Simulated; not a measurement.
## (Ge)1/(ZnS)17 zinc blende (110) superlattice on Ge (the substrate's cell is 0.3 % off cubic on its mesh, so the two in-plane strains differ)

A (110) superlattice of 1 layers of Ge and 17 of ZnS (both in the zinc blende type), in-plane lattice that of Ge; the cell holds Ge2Zn17S17; the substrate's cell, relaxed on its own mesh, departs from cubic by 0.3 %.

All values below come from PBE (plane waves to 420 eV, PAW). Spin–orbit coupling is left out; PBE gaps are too small against experiment. Its k-point mesh 8×6×1, Fermi–Dirac width 0.01 eV.

- period: 33.80 Å
- in-plane lattice vector: 4.078 Å
- strain of bulk ZnS held on this lattice, in plane and along the normal: +5.93 and +5.64 %, then -3.21 %
- PBE gap of the superlattice over the mesh and listed points off it: 0.63 eV

```xyz
36
Lattice="4.0776 0.0000 0.0000 0.0000 5.7506 0.0000 0.0000 0.0000 33.7993" Properties=species:S:1:pos:R:3 pbc="T T T"
Ge     0.0000    -0.0385     0.0000
Ge     2.0388     1.3647     0.0000
Zn     2.0388     2.7925     1.9632
S      0.0000     4.2803     1.9410
Zn     0.0000     0.0590     3.8384
S      2.0388     1.4118     3.9125
Zn     2.0388     2.9196     5.7435
S      0.0000     4.2966     5.6951
Zn     0.0000     0.0397     7.5730
S      2.0388     1.4187     7.5983
Zn     2.0388     2.9143     9.4550
S      0.0000     4.2957     9.4399
Zn     0.0000     0.0382    11.3068
S      2.0388     1.4186    11.3147
Zn     2.0388     2.9137    13.1756
S      0.0000     4.2946    13.1715
Zn     0.0000     0.0380    15.0358
S      2.0388     1.4186    15.0375
Zn     2.0388     2.9135    16.8996
S      0.0000     4.2943    16.8996
Zn     0.0000     0.0380    18.7635
S      2.0388     1.4186    18.7618
Zn     2.0388     2.9137    20.6236
S      0.0000     4.2946    20.6278
Zn     0.0000     0.0382    22.4925
S      2.0388     1.4186    22.4846
Zn     2.0388     2.9143    24.3443
S      0.0000     4.2957    24.3594
Zn     0.0000     0.0397    26.2263
S      2.0388     1.4187    26.2010
Zn     2.0388     2.9196    28.0557
S      0.0000     4.2966    28.1041
Zn     0.0000     0.0590    29.9609
S      2.0388     1.4118    29.8868
Zn     2.0388     2.7925    31.8361
S      0.0000     4.2803    31.8583
```
